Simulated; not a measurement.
zinc blende CdTe, (110) cell, strained to Sn -1.0% (held in plane at the lattice of Sn strained by -1 %) (the substrate's cell is 0.1 % off cubic on its mesh, so the two in-plane strains differ): strain -0.34 and -0.48 % in plane, +0.40 % along the normal after relaxing.

```yaml
crystal:
  lattice:
    - [4.66329, 0.00000, 0.00000]
    - [0.00000, 6.58549, 0.00000]
    - [0.00000, 0.00000, 4.69820]
  atoms:
    - { symbol: Cd, position: [0.00000, 0.99930, 0.00000] }
    - { symbol: Te, position: [0.50000, 0.25070, 0.00000] }
    - { symbol: Cd, position: [0.50000, 0.49930, 0.50000] }
    - { symbol: Te, position: [0.00000, 0.75070, 0.50000] }
```

Methods: PBE (plane waves to 420 eV, PAW); r2SCAN (plane waves to 500 eV, PAW); PBE with spin-orbit coupling (plane waves to 420 eV, PAW); HSE06 (plane waves to 420 eV, PAW); HSE06 with spin-orbit coupling (plane waves to 420 eV, PAW). Geometries and values that name no level are of the first. Values not marked SOC have no spin–orbit coupling. Its k-point mesh 7×5×7, Fermi–Dirac width 0.01 eV. HSE06 ran on meshes of its own (4×3×4); its edges and gaps are taken over the mesh and over extra points off it, mostly where PBE has its edges.

All levels ran on one geometry.

```csv
level,mesh,gap (eV),valence edge over the mean potential (eV),conduction edge (eV)
PBE,7×5×7,0.59,-0.14,0.45
r2SCAN,7×5×7,1.08,-0.39,0.69
HSE06,4×3×4,(withheld),(withheld),(withheld)
PBE+SOC,7×5×7,0.32,0.13,0.45
HSE06+SOC,4×3×4,(withheld),(withheld),(withheld)
```

Task: Some entries are withheld; supply them.

Result: 
- HSE06, gap (eV): 1.43
- HSE06, valence edge over the mean potential (eV): -0.61
- HSE06, conduction edge (eV): 0.81
- HSE06+SOC, gap (eV): 1.13
- HSE06+SOC, valence edge over the mean potential (eV): -0.31
- HSE06+SOC, conduction edge (eV): 0.81
